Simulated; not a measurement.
## Response to strain in CdSe

Base system: CdSe in the zinc blende structure (space group F-43m, No. 216; a = 6.007 Å). Axes: x, y, z lie along the cube axes.

Strains are applied to the cell and any free atomic positions relax; under biaxial strain the out-of-plane vector relaxes too.

Computed with LDA (plane waves to 420 eV, PAW, no SOC).

Candidates:
(a) biaxial strain +2.50 %, plane normal [111], relaxed out of plane
(b) biaxial strain −1.67 %, plane normal [111], relaxed out of plane
(c) biaxial strain −2.50 %, plane normal [111], relaxed out of plane
(d) biaxial strain −0.42 %, plane normal [111], relaxed out of plane

Question: Order them by out-of-plane strain, highest first.

Answer: (c) biaxial strain −2.50 %, plane normal [111], relaxed out of plane (+2.36 %), (b) biaxial strain −1.67 %, plane normal [111], relaxed out of plane (+1.57 %), (d) biaxial strain −0.42 %, plane normal [111], relaxed out of plane (+0.40 %), (a) biaxial strain +2.50 %, plane normal [111], relaxed out of plane (-2.26 %)

Stability against distortions was not tested.

The program is an electronic-structure code.
